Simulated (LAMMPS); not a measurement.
Film growth with the substrate temperature varied; first case: 160 Si and 160 Ge atoms arriving one at a time, 3 ps apart with 0.2 eV each, on 1067 Å² of the (001) face of Si (diamond structure) held at 340 K.

Method: classical MD, pair style tersoff, file SiCGe.tersoff (SiCGe.tersoff-Si(D)-Ge); code LAMMPS.

| T (K) | crystalline share | film | roughness | height | below the old surface |
|---|---|---|---|---|---|
| 340 | 0.011 | disordered | 2.4 Å | 9.0 Å | 0 of 316 |
| 670 | 0.023 | disordered | 2.0 Å | 7.4 Å | 0 of 314 |
| 1010 | 0.20 | disordered | 1.9 Å | 6.5 Å | 10 of 308 |

Caution: growth rates of MD are many orders above those of real deposition.

Caution: the (001) face starts bulk-cut, without dimer rows.
